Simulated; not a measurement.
Band offsets of SrZrO3 less SrTiO3 at a (001) junction, both in the cubic perovskite type (SrZrO3 held in this type, which need not be the stable form; untilted and non-polar, as the cell's symmetry holds it, where a distortion can lie lower) on the lattice of SrTiO3 strained by -1 %, plain interfaces, from a 4/4 superlattice relaxed at PBE. Every level ran on that geometry; hybrids on coarser meshes.

Values marked by level come from PBE (plane waves to 420 eV, PAW); HSE06 (plane waves to 420 eV, PAW). Geometries and values that name no level are of the first. Scalar-relativistic, without spin–orbit coupling; the runs are not spin-polarised; PBE gaps are too small against experiment. Its k-point mesh 6×6×1, Fermi–Dirac width 0.01 eV. HSE06 ran on meshes of its own (5×5×5, 4×4×1); its edges and gaps are taken over the mesh and over extra points off it, mostly where PBE has its edges.

```tsv
level	valence offset (eV)	conduction offset (eV)	alignment
PBE	-0.08	–	–
HSE06 edges, PBE line-up	?	?	?
HSE06	?	?	–
```

Task: Some entries are withheld; supply them.

Result: 
- HSE06 edges, PBE line-up, valence offset (eV): -0.12
- HSE06 edges, PBE line-up, conduction offset (eV): +1.42
- HSE06 edges, PBE line-up, alignment: type I
- HSE06, valence offset (eV): -0.07
- HSE06, conduction offset (eV): +1.46

Against the last row, PBE's valence offset differs by -0.01 eV (PBE less that row).
